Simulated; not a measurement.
A geometry from early in the relaxation of the (11-20) surface of crystalline InGaZnO4 (ordered Ga and Zn layers) in its 1x1 cell (cut with top plane Ga + In + 4 O + Zn, bottom plane Ga + In + 4 O + Zn), outermost plane spacing 1.68 Å in the ideal cut.

```xyz
56
Lattice="5.8128 0.0000 0.0000 1.9376 8.7037 0.0000 0.0000 0.0000 28.0000" Properties=species:S:1:pos:R:3 pbc="T T T"
Ga     4.6827     3.1333     8.2411
In     2.9073     0.1651     8.2727
O      4.7820     1.1777     8.0564
O      4.9420     5.0839     8.0681
O      2.7795     3.2067     8.0864
O      3.0776     7.6765     8.1113
Zn     3.0567     5.6943     8.2335
Ga     1.9227     3.1625     9.7918
In     5.8249     0.0802     9.7102
O      1.9060     1.1848     9.8574
O      1.9415     5.1612     9.8191
O      5.7980     3.1433     9.8309
O      5.8374     7.6874     9.8054
Zn     5.8121     5.6871     9.7830
Ga     4.8266     3.1314    11.4923
In     2.9073     0.0786    11.4863
O      4.8553     1.1443    11.4482
O      4.8462     5.1334    11.4780
O      2.8898     3.1655    11.4796
O      2.8944     7.7242    11.4523
Zn     2.9129     5.7247    11.4914
Ga     1.9300     3.1425    13.1590
In     5.8115     0.0803    13.1515
O      1.9366     1.1609    13.1641
O      1.9359     5.1413    13.1616
O      5.8050     3.1558    13.1639
O      5.8106     7.7077    13.1625
Zn     5.8102     5.7104    13.1583
Ga     4.8364     3.1425    14.8410
In     2.9051     0.0803    14.8485
O      4.8430     1.1609    14.8359
O      4.8423     5.1413    14.8384
O      2.8986     3.1558    14.8361
O      2.9042     7.7077    14.8375
Zn     2.9038     5.7104    14.8417
Ga     1.9202     3.1314    16.5077
In     5.8137     0.0786    16.5137
O      1.9489     1.1443    16.5519
O      1.9398     5.1334    16.5220
O      5.7962     3.1655    16.5204
O      5.8008     7.7242    16.5477
Zn     5.8193     5.7247    16.5086
Ga     4.8291     3.1625    18.2082
In     2.9185     0.0802    18.2899
O      4.8124     1.1848    18.1426
O      4.8479     5.1612    18.1809
O      2.8916     3.1433    18.1691
O      2.9310     7.6874    18.1946
Zn     2.9057     5.6871    18.2170
Ga     1.7763     3.1333    19.7589
In     5.8137     0.1651    19.7273
O      1.8756     1.1777    19.9436
O      2.0356     5.0839    19.9319
O      5.6859     3.2067    19.9136
O      5.9840     7.6765    19.8887
Zn     5.9631     5.6943    19.7665
```

Slab: 56 atoms, Ga8In8O32Zn8, 11.7 Å thick at the start; k 5x3x1, smearing 0.025 eV, dipole-corrected; one frame; held to the start's symmetry, so lower structures may exist; no spin, no spin-orbit, no U.

**Question.** Which of the free atoms feel forces over three tenths of the largest in PBE, and what are they?

**Answer.** 

```
atom  Fx (eV/Å)     Fy     Fz
----  ---------  -----  -----
O4        -0.43  -1.00  -0.13
O53       -0.43  -1.00   0.13
Ga1       -0.77   0.42   0.33
Ga50      -0.77   0.42  -0.33
Zn7        0.54   0.00   0.46
Zn56       0.54   0.00  -0.46
O5         0.47   0.04   0.44
Ga8        0.05   0.23  -0.61
Ga43       0.05   0.23   0.61
O54        0.47   0.04  -0.44
O6         0.40   0.26   0.10
O55        0.40   0.26  -0.10
O3        -0.34   0.33  -0.10
O52       -0.34   0.33   0.10
In16       0.04  -0.09   0.42
In37       0.04  -0.09  -0.42
```
